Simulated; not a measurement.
```xyz
32
Lattice="-4.2850 4.2830 4.2862 4.2850 -4.2830 4.2862 4.2850 4.2830 -4.2862" Properties=species:S:1:pos:R:3 pbc="T T T"
Mg     4.2850     2.1466    -2.1431
Zn     4.2850     0.0000    -0.0077
Mg     4.2850    -2.1364     2.1431
Zn     2.1425     4.2830    -2.1431
Zn     0.0000     0.0000    -0.0077
Mg     2.1425     2.1415     0.0000
Zn     2.1425     0.0000     2.1431
Mg     4.2850     2.1364     2.1431
Mg     2.1425    -2.1415     4.2862
Zn     0.0000     4.2830     0.0077
Mg     0.0000     2.1364     2.1431
Mg     2.1425     4.2830     2.1431
Zn     0.0000     0.0000     4.2939
Mg     2.1425     2.1415     4.2862
Mg    -2.1425     4.2830     2.1431
Mg    -2.1425     2.1415     4.2862
O      2.1425     0.0000     4.3110
O     -2.1425     2.1686     2.1431
O      2.1425     4.2830     0.0248
O      0.0000     2.1415     4.2862
O      2.1425     2.1686     2.1431
O      0.0000     0.0000     6.4293
O      0.0000     6.4245     0.0000
O      2.1425     0.0000    -0.0248
O      0.0000     4.2830     2.1431
O      2.1425    -2.1686     2.1431
O      6.4275     0.0000    -0.0248
O      0.0000     2.1415     0.0000
O      2.1425     2.1144    -2.1431
O      0.0000     0.0000     2.1431
O      4.2850     2.1415     0.0000
O      4.2850     0.0000     2.1431
```

The mixing enthalpy is taken against the end members in the rock salt type (which need not be the stable form of ZnO), relaxed in the same cell and mesh.

All values below come from PBE (plane waves to 420 eV, PAW). No spin–orbit coupling; PBE gaps are too small against experiment. Its k-point mesh 3×3×3, Fermi–Dirac width 0.01 eV.

Give the composition and order of this alloy cell, and its volume, bond lengths, mixing enthalpy and gap.

A 32-atom cell of (Mg,Zn)O started in the rock salt structure, site fractions Mg 0.625, Zn 0.375, short-range order -0.24 in the first shell of the mixed sites (0 is random, a negative value favours unlike neighbours), space group Cmmm at the end, an ordered arrangement that its symmetry holds.
* **volume per atom**: 9.83 Å³
* **Mg–O bonds**: 2.139 Å on average, from 2.114 to 2.147 (60)
* **O–Zn bonds**: 2.148 Å on average, from 2.135 to 2.169 (36)
* **mixing enthalpy per site of the mixed sublattice**: -11 meV
* **departure of the mean lattice parameter from Vegard's line**: under 0.15 %, inside the noise of the relaxations
* **PBE gap over the mesh and listed points off it**: 1.87 eV
